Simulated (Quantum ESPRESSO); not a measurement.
Worked example: self-consistent single point of La (Fm-3m, 1 atom in the cell) in Quantum ESPRESSO.

Method of the run: PBEsol, PseudoDojo standard norm-conserving (PBESOL) pseudopotentials (plane waves; Quantum ESPRESSO).

```xyz
1
Lattice="-2.6600 0.0000 2.6600 0.0000 2.6600 2.6600 -2.6600 2.6600 0.0000" Properties=species:S:1:pos:R:3 pbc="T T T"
La     0.0000     0.0000     0.0000
```

Reference input (self-consistent single point, DFT, PBEsol, plane waves, PseudoDojo standard norm-conserving (PBESOL) pseudopotentials): ecutwfc = 110 Ry; occupations = smearing; smearing = cold; degauss = 0.0099958 Ry; potentials = {La: La.upf}; K_POINTS = automatic 7 7 7 0 0 0; conv_thr = 1e-10 Ry; mixing_beta = 0.5. This run's input differs from it in these lines:

```diff
@@ -16,3 +16,3 @@
   smearing = 'cold'
-  degauss = 0.0099958
+  degauss = 0.0073499
 /
@@ -27,3 +27,3 @@
 K_POINTS {automatic}
-7 7 7  0 0 0
+9 9 9  0 0 0
```

The program printed (abridged):

```
     Self-consistent Calculation

     iteration #  1     ecut=   110.00 Ry     beta= 0.50

     Threshold (ethr) on eigenvalues was too large:
     Diagonalizing with lowered threshold

     c_bands:  3 eigenvalues not converged
     c_bands:  3 eigenvalues not converged
     c_bands:  2 eigenvalues not converged
     c_bands:  2 eigenvalues not converged
     c_bands:  2 eigenvalues not converged
   [... 15 lines left out ...]
     c_bands:  1 eigenvalues not converged
     c_bands:  5 eigenvalues not converged
     c_bands:  1 eigenvalues not converged
     c_bands:  1 eigenvalues not converged

   [... lines left out ...]
     c_bands:  3 eigenvalues not converged
     c_bands:  4 eigenvalues not converged

     total energy              =     -70.22173561 Ry
     estimated scf accuracy    <       0.00001969 Ry

   [... 3 blocks of this kind left out ...]

     iteration #  7     ecut=   110.00 Ry     beta= 0.50
     c_bands:  1 eigenvalues not converged
     c_bands:  1 eigenvalues not converged

     total energy              =     -70.22174193 Ry
     estimated scf accuracy    <          2.0E-10 Ry

     iteration #  8     ecut=   110.00 Ry     beta= 0.50
     c_bands:  1 eigenvalues not converged
     c_bands:  1 eigenvalues not converged
     End of self-consistent calculation

     the Fermi energy is    10.9037 ev

!    total energy              =     -70.22174193 Ry
     estimated scf accuracy    <          1.8E-11 Ry
     smearing contrib. (-TS)   =      -0.00022885 Ry
     internal energy E=F+TS    =     -70.22151308 Ry

     convergence has been achieved in   8 iterations

     Forces acting on atoms (cartesian axes, Ry/au):

     atom    1 type  1   force =     0.00000000    0.00000000    0.00000000

     Total force =     0.000000     Total SCF correction =     0.000000

          total   stress  (Ry/bohr**3)                   (kbar)     P=      -24.48
  -0.00016642   0.00000000   0.00000000          -24.48        0.00        0.00
   0.00000000  -0.00016642   0.00000000            0.00      -24.48        0.00
   0.00000000   0.00000000  -0.00016642            0.00        0.00      -24.48

   JOB DONE.
```

The run converged in 8 iterations. Against the reference run the free energy goes up by 27.9 meV/atom and the pressure goes from -3.01 to -2.45 GPa.

The starting cell comes from a database of published, mostly measured structures (it also holds non-ambient and calculated ones), without a prior relaxation at this level.

Cost on one core of a shared machine: roughly 60 s.
